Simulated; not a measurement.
A self-consistent single point of WSi₂ (P1, 3 atoms in the cell) with the unnamed code.

Computed with PBE (plane waves, PAW; the unnamed code).

The change in words: lattice scaled by 0.98. Reference geometry:
```yaml
crystal:
  lattice:
    - [-1.60500, 1.60500, 3.91500]
    - [1.60500, -1.60500, 3.91500]
    - [1.60500, 1.60500, -3.91500]
  atoms:
    - { symbol: Si, position: [0.66697, 0.68321, 0.02534] }
    - { symbol: Si, position: [0.36399, 0.30300, 0.97961] }
    - { symbol: W, position: [0.96903, 0.01378, 0.99505] }
```

Reference input (self-consistent single point, DFT, PBE, plane waves, default PAW files): basis.ecutwfc = 420 eV; kpoints.mp_grid.grid = 7 7 9; hamiltonian.xc = pbe; hamiltonian.pseudopotentials = {kind: paw} (the program's default PAW files); scf.occupations.method = gaussian; scf.occupations.width = 0.136 eV. This run's input differs from it in these lines:

```diff
@@ -3,5 +3,5 @@
   lattice:
-    - [-1.605000, 1.605000, 3.915000]
-    - [1.605000, -1.605000, 3.915000]
-    - [1.605000, 1.605000, -3.915000]
+    - [-1.572900, 1.572900, 3.836700]
+    - [1.572900, -1.572900, 3.836700]
+    - [1.572900, 1.572900, -3.836700]
   atoms:
```

Output, abridged:

```
SCF iter   1: F=—  HF=-11656.795718 eV  |F-HF|=—  |Δ(HF+E_count)|=         —  Δρ=4.69e-3  dr2=4.01e-3  ethr=1.77e-3  ⟨swp⟩=5.0  Hψ=19183  notcnv=0
all-band conjugate gradients solve this SCF's bands
preconditioner: auto → Kerker (q_TF=auto, 2.491 Å⁻¹)
SCF iter   2: F=—  HF=-11656.795546 eV  |F-HF|=—  |Δ(HF+E_count)|=   1.72e-4  Δρ=2.69e-3  dr2=1.49e-3  ethr=1.82e-5  ⟨swp⟩=1.0  Hψ=5085  notcnv=0
SCF iter   3: F=—  HF=-11656.795415 eV  |F-HF|=—  |Δ(HF+E_count)|=   1.31e-4  Δρ=2.41e-4  dr2=2.23e-5  ethr=6.79e-6  ⟨swp⟩=2.7  Hψ=4971  notcnv=0
SCF iter   4: F=—  HF=-11656.795404 eV  |F-HF|=—  |Δ(HF+E_count)|=   1.07e-5  Δρ=8.94e-5  dr2=2.53e-6  ethr=1.01e-7  ⟨swp⟩=2.8  Hψ=5239  notcnv=0
SCF iter   5: F=—  HF=-11656.795404 eV  |F-HF|=—  |Δ(HF+E_count)|=   4.47e-7  Δρ=1.51e-5  dr2=1.04e-7  ethr=1.15e-8  ⟨swp⟩=2.3  Hψ=4893  notcnv=0
SCF iter   6: F=-11656.795404 eV  HF=-11656.795404 eV  |F-HF|=3.84e-10  |Δ(HF+E_count)|=   1.30e-8  Δρ=2.75e-6  dr2=2.26e-9  ethr=4.55e-10  ⟨swp⟩=4.4  Hψ=11630  notcnv=0
SCF 1 converged in 6 iterations: F = -11656.795404 eV  dr2 = 2.26e-9
Free energy (F): -11656.795404 eV
Internal energy: -11656.793665 eV  (E = F + TS)
E sigma→0 (E₀):  -11656.794534 eV
Entropy (-TS):   -0.001738 eV (-0.579 meV/atom)
Fermi energy:    17.936607 eV
--- Forces (eV/Å), atoms counted from 1 ---
  atom   1  Si    -0.61231790    -0.40747994     0.61437507
  atom   2  Si     2.52450036    -1.70841469    -2.47506638
  atom   3  W     -1.91217973     2.11589338     1.86068942
--- Stress (GPa, compression-positive) ---
       25.483010      -5.051200      -5.184332
       -5.051200      26.996887       3.100797
       -5.184332       3.100797      27.688669
  P = ⅓ Tr σ = 26.7229 GPa (267.229 kbar)
  The stress holds the Pulay correction. Without it, at fixed plane waves, as pw.x and ABINIT print it: P = 26.6672 GPa
```

The run converged in 6 iterations. Against the reference run the free energy rises by 87.3 meV/atom, the pressure goes from 9.50 to 26.72 GPa and the largest force goes from 3.198 to 3.927 eV/Å.

The starting cell has typed, rounded lattice constants, without a prior relaxation at this level. Its atoms were displaced at random from the sites of space group no. 139. For this run, on top of that: lattice scaled by 0.98. Spin polarisation is off. With a pressure of about 27 GPa the cell is away from its equilibrium volume at this level. Forces in this geometry exceed 1 eV/Å. The unnamed code's pressure includes its estimate of the finite-basis (Pulay) stress.

Keys are those of the unnamed code.
